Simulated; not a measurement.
How far PBE and PBEsol part for I4mm Co5Ge7

Consider Co5Ge7 (space group I4mm, No. 107; a = 7.639 Å, c = 5.804 Å; non-magnetic; a known compound of the Co–Ge system).

(Cell as relaxed with PBE.)

Levels (PAW): PBE (420 eV, no spin-orbit coupling); PBEsol (420 eV, no spin-orbit coupling).

Each level relaxes its own structure.

| quantity | PBE | PBEsol |
|---|---|---|
| volume per atom | 14.11 Å³ | (withheld) |
| lattice parameter a | 763.9 pm | (withheld) |
| lattice parameter c | 580.4 pm | (withheld) |
| band gap | zero | (withheld) |

### Question
What does PBEsol give?

### Answer

- volume per atom, PBEsol: 13.52 Å³
- lattice parameter a, PBEsol: 753.3 pm
- lattice parameter c, PBEsol: 571.6 pm
- band gap, PBEsol: zero

PBE's volume per atom lies 0.598 Å³ above PBEsol's (4.4 %); PBE's lattice parameter a lies 10.6 pm above PBEsol's (1.4 %); PBE's lattice parameter c lies 8.8 pm above PBEsol's (1.5 %); the two agree on the band gap. Neither level is exact; PBEsol is the comparison here, not a measurement.

No phonon test of stability was made. Starting moments died away, wholly or in part, for the base; another magnetic solution may exist. All final runs are without spin polarisation. An odd electron count without spin: Co5Ge7.
